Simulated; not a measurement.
A computed series for Ca(OH)2: response to strain

The reference is Ca(OH)2 (space group P-3m1, No. 164; a = 3.561 Å, c = 4.768 Å; layered). Axes: x lies along a and z along c of the hexagonal cell.

Strains are applied to the cell and any free atomic positions relax; under biaxial strain the out-of-plane vector relaxes too.

Level of theory: PBEsol, without spin-orbit coupling.

Notes on the quantities. pressure: mean of the normal stresses, compression positive.

```tsv
variant	pressure	electron mass	volume per atom	band gap
base	0.00 GPa	0.53 mₑ along c, 0.45 mₑ across (at Γ)	10.47 Å³	4.19 eV
biaxial strain −0.65 %, plane normal [001], relaxed out of plane	[?]	0.53 mₑ out of plane, 0.45 mₑ in plane (at Γ)	10.37 Å³	4.24 eV
biaxial strain +2.14 %, plane normal [001], relaxed out of plane	[?]	0.53 mₑ out of plane, 0.45 mₑ in plane (at Γ)	10.81 Å³	4.02 eV
isotropic strain +4.61 %	-4.14 GPa	0.55 mₑ along c, 0.47 mₑ across (at Γ)	11.99 Å³	3.68 eV
tensor shear ε_yz = −0.57 %	0.00 GPa	[?]	10.47 Å³	4.18 eV
```

**Question.** What belongs in the blanks?

**Answer.** 
- biaxial strain −0.65 %, plane normal [001], relaxed out of plane, pressure: 0.60 GPa
- biaxial strain +2.14 %, plane normal [001], relaxed out of plane, pressure: -1.82 GPa
- tensor shear ε_yz = −0.57 %, electron mass: 0.53 mₑ along z, 0.45 mₑ across (at Γ)

Masses are band curvatures over ±0.01 Å⁻¹ around the edge. Whether these cells are dynamically stable was not tested. No dispersion term is included in the PBEsol runs.
